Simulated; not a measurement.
We look at the surface energy of the W(110) slab, the mean of its two faces. Reaction: 8 W (bcc) → cell A.

A: a slab of W (bcc, Im-3m) cut along (110), 8 atoms, oblique cell of 3.18 × 2.76 Å (7.2 Å²), symmetry Cmme, 15.6 Å thick under 16 Å of vacuum, in-plane vectors held at the crystal's; planes from bottom to top: W × 8; all atoms within 0.5 Å of the crystal's sites, so no reconstruction; spin state with PBE: run without spin.

Method: PAW, neutral cells at 0 K with nuclei at rest, on structures from PBE. The program runs with its PAW set soft_1. Other levels take these structures. The lattices are those relaxed with PBE, so at other levels the solids can be strained, which adds to the spread. No value includes dispersion: the term computed with PBE (D3(BJ)) and r2SCAN (D4) is taken off, and the other levels were run without one. Spin-orbit coupling is left out.

Measured surface energy, not of this face alone: 3.27 J/m² (averaged over many facets (from liquid surface tension); sources disagree; as tabulated in arXiv:1904.00263). It is no value for one ideal face, so it sets the scale and ranks no level.

Task: What do the levels (PBE, LDA, PBEsol, RPBE, r2SCAN) give beside the measured value?

Result: 
| Method | computed (J/m²) | computed less measured |
|---|---|---|
| PBE | 3.27 | 0.00 |
| LDA | 3.67 | 0.40 |
| PBEsol | 3.59 | 0.32 |
| RPBE | 3.09 | -0.18 |
| r2SCAN | 3.56 | 0.29 |

The levels span 0.58 J/m², from RPBE (3.09) to LDA (3.67).
